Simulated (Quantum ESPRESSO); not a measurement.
Output of a Quantum ESPRESSO run (abridged):

```
     Message from routine setup:
     using ibrav=0 with symmetry is DISCOURAGED, use correct ibrav instead
     G-vector sticks info
     --------------------
     sticks:   dense  smooth     PW     G-vecs:    dense   smooth      PW
     Sum         583     451    151                 9185     6423    1243

     bravais-lattice index     =            0
     lattice parameter (alat)  =       6.4397  a.u.
     unit-cell volume          =     188.8317 (a.u.)^3
     number of atoms/cell      =            2
     number of atomic types    =            2
     number of electrons       =         8.00
     number of Kohn-Sham states=            8
     kinetic-energy cutoff     =      40.0000  Ry
     charge density cutoff     =     200.0000  Ry
     scf convergence threshold =      1.0E-10
     mixing beta               =       0.3000
     number of iterations used =            8  plain     mixing
     Exchange-correlation= SLA  PZ   NOGX NOGC
                           (   1   1   0   0   0   0   0)

     crystal axes: (cart. coord. in units of alat)
               a(1) = (   0.000000   0.707107   0.707107 )
               a(2) = (   0.707107   0.000000   0.707107 )
               a(3) = (   0.707107   0.707107   0.000000 )

     reciprocal axes: (cart. coord. in units 2 pi/alat)
               b(1) = ( -0.707107  0.707107  0.707107 )
               b(2) = (  0.707107 -0.707107  0.707107 )
               b(3) = (  0.707107  0.707107 -0.707107 )

     ./b_lda_v1.4.uspp.F.UPF
     Pseudo is Ultrasoft + core correction, Zval =  3.0
     Using radial grid of  781 points,  4 beta functions with:
     Q(r) pseudized with  8 coefficients,  rinner =    1.100   1.100   1.100

     ./as_lda_v1.uspp.F.UPF
     Pseudo is Ultrasoft + core correction, Zval =  5.0
     Using radial grid of  875 points,  6 beta functions with:
     Q(r) pseudized with  8 coefficients,  rinner =    1.300   1.300   1.300
                                                       1.300   1.300

     atomic species   valence    mass     pseudopotential
     B                 3.00    10.81000     B ( 1.00)
     As                5.00    74.92160     As( 1.00)

     24 Sym. Ops. (no inversion) found

   Cartesian axes

     site n.     atom                  positions (alat units)
         1        B      tau(   1) = (   0.3535534   0.3535534   0.3535534  )
         2        As     tau(   2) = (   0.0000000   0.0000000   0.0000000  )

     number of k points=   182  Gaussian smearing, width (Ry)=  0.0037

     Number of k-points >= 100: set verbosity='high' to print them.

     Dense  grid:     9185 G-vectors     FFT dimensions: (  30,  30,  30)

     Smooth grid:     6423 G-vectors     FFT dimensions: (  25,  25,  25)

     Initial potential from superposition of free atoms

     starting charge       7.9996, renormalised to       8.0000

     Self-consistent Calculation

     iteration #  1     ecut=    40.00 Ry     beta= 0.30
     Davidson diagonalization with overlap
     ethr =  1.00E-02,  avg # of iterations =  3.1

     total energy              =     -46.18651610 Ry
     estimated scf accuracy    <       0.14057904 Ry

     iteration #  2     ecut=    40.00 Ry     beta= 0.30
     Davidson diagonalization with overlap
     ethr =  1.76E-03,  avg # of iterations =  1.0

     total energy              =     -46.18909519 Ry
     estimated scf accuracy    <       0.02420812 Ry

     iteration #  3     ecut=    40.00 Ry     beta= 0.30
     Davidson diagonalization with overlap
     ethr =  3.03E-04,  avg # of iterations =  1.8

     total energy              =     -46.19023555 Ry
     estimated scf accuracy    <       0.00363360 Ry

   [... 6 blocks of this kind left out ...]

     iteration # 10     ecut=    40.00 Ry     beta= 0.30
     Davidson diagonalization with overlap
     ethr =  7.11E-12,  avg # of iterations =  4.3

     total energy              =     -46.19062431 Ry
     estimated scf accuracy    <          1.0E-10 Ry

     iteration # 11     ecut=    40.00 Ry     beta= 0.30
     Davidson diagonalization with overlap
     ethr =  1.31E-12,  avg # of iterations =  1.5

     End of self-consistent calculation

     Number of k-points >= 100: set verbosity='high' to print the bands.

     the Fermi energy is     8.4447 ev

!    total energy              =     -46.19062431 Ry
     estimated scf accuracy    <          3.6E-11 Ry
     smearing contrib. (-TS)   =      -0.00000000 Ry
     internal energy E=F+TS    =     -46.19062431 Ry

     The total energy is F=E-TS. E is the sum of the following terms:
     one-electron contribution =       6.39611718 Ry
     hartree contribution      =       1.26984285 Ry
     xc contribution           =     -34.09792040 Ry
     ewald contribution        =     -19.75866394 Ry

     convergence has been achieved in  11 iterations

     Forces acting on atoms (cartesian axes, Ry/au):

     atom    1 type  1   force =     0.00000000    0.00000000    0.00000000
     atom    2 type  2   force =     0.00000000    0.00000000    0.00000000

     Total force =     0.000000     Total SCF correction =     0.000000

          total   stress  (Ry/bohr**3)                   (kbar)     P=      -59.88
  -0.00040704   0.00000000   0.00000000          -59.88        0.00        0.00
   0.00000000  -0.00040704  -0.00000000            0.00      -59.88       -0.00
  -0.00000000  -0.00000000  -0.00040704           -0.00       -0.00      -59.88

   JOB DONE.
```

**Question.** What input produced this log?

**Answer.** Other spellings and defaults could give the same log, and not every line can be read from it. The input that was run (DFT, LDA (PZ), plane waves, GBRV 1.5 ultrasoft (LDA) pseudopotentials):

```fortran
&CONTROL
  calculation = 'scf',
  prefix = 'bas',
  outdir = './tmp/',
  pseudo_dir = './',
  tprnfor = .true.,
  tstress = .true.,
/
&SYSTEM
  ibrav = 0,
  nat = 2,
  ntyp = 2,
  ecutwfc = 40,
  ecutrho = 200,
  occupations = 'smearing',
  smearing = 'gaussian',
  degauss = 0.0036749,
/
&ELECTRONS
  conv_thr = 1.0d-10,
  mixing_beta = 0.3,
/
ATOMIC_SPECIES
B     10.8100  b_lda_v1.4.uspp.F.UPF
As    74.9216  as_lda_v1.uspp.F.UPF
ATOMIC_POSITIONS {angstrom}
B     1.2048125000    1.2048125000    1.2048125000
As    0.0000000000    0.0000000000    0.0000000000
K_POINTS {automatic}
12 12 12  1 1 1
CELL_PARAMETERS {angstrom}
   0.0000000000     2.4096250000     2.4096250000
   2.4096250000     0.0000000000     2.4096250000
   2.4096250000     2.4096250000     0.0000000000
```

The starting cell comes from a database of computed structures (which also holds hypothetical and non-ambient phases and stackings), without a prior relaxation at this level. With a pressure of about -6 GPa the cell is away from its equilibrium volume at this level.
